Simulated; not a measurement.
# GaAs (model structure, within 0.1 Å of P6₄22, No. 181, 6 atoms in the cell): properties by level of theory

| level (code) | cohesive energy (eV/atom) | band gap (eV) |
|---|---|---|
| LDA | 3.87 | 0.00 |
| PBE | 2.96 | 0.00 |
| PBEsol | 3.39 | 0.00 |
| PBE-D3(BJ) | 3.30 | 0.00 |

Computed values are for a static lattice. Spin–orbit coupling is included only where a level's name says +SOC; with heavier elements it mostly lowers gaps and can invert bands. A gap of zero means that the bands touch or overlap; how far they overlap is not shown.  Band gaps are at the PBEsol cell, but for PBE-D3(BJ) at the level's own relaxed cell; cohesive energies are at each level's own relaxed cell. The program's density-functional and Hartree–Fock values are scalar-relativistic unless marked +SOC, with PAW data made under PBE.

The program's density-functional and Hartree–Fock values are scalar-relativistic unless marked +SOC, with PAW data made under PBE.

Unless a cell is named, each level is at its own relaxed cell (LDA 19.90, PBE 21.50, PBEsol 20.47, PBE-D3(BJ) 20.66 Å³/atom).

A model structure was made by putting elements into a prototype or built by hand; it is no filed structure, need not be a known phase, and can be a saddle point held by its symmetry.

The program is a code for electronic structure.
